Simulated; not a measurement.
**Carrier properties of AlAs under load (space group R3m)**

Data:

```yaml
crystal:
  lattice:
    - [-0.02241, 2.83688, 2.83688]
    - [2.83688, -0.02241, 2.83688]
    - [2.83688, 2.83688, -0.02241]
  atoms:
    - { symbol: Al, position: [0.99941, 0.99941, 0.99941] }
    - { symbol: As, position: [0.25059, 0.25059, 0.25059] }
```

Level of theory: PBE with spin-orbit coupling, rigid bands (plane waves, PAW). Condition of this run: biaxial stress in (111) of -1.2 GPa (compression positive) (the target of the relaxation). Cell: cell and atoms relaxed with PBEsol, then loaded as said.

```yaml
band_gap: 1.34 eV
electron conductivity mass (300 K, dilute): 0.34 mₑ
hole conductivity mass (300 K, dilute): 0.49 mₑ
effective density of states N_c (300 K): 1.8e19 cm⁻³
effective density of states N_v (300 K): 1.1e19 cm⁻³
density_of_states_mass_electrons: 0.80 mₑ
density_of_states_mass_holes: 0.57 mₑ
Seebeck coefficient, n-type 1e19 cm⁻³, 300 K: -268 μV/K
best n-type power factor at 300 K for τ = 10 fs (along a cubic axis; densities from 1e16 to 1e21 cm⁻³ tried, whether or not they can be reached): 8.3 μW/(cm·K²) at 1e20 cm⁻³
Seebeck coefficient, p-type 1e19 cm⁻³, 300 K: 277 μV/K
```

Rigid bands; masses and Seebeck coefficients take one relaxation time τ for all states and one kind of carrier; polarons and phonon drag are left out. Conductivity masses and Seebeck coefficients are values along the cubic axes, which stay equivalent under this load; along [111] and in the (111) plane conduction differs, strongly so for holes. Geometry: cell and atoms relaxed with PBEsol.
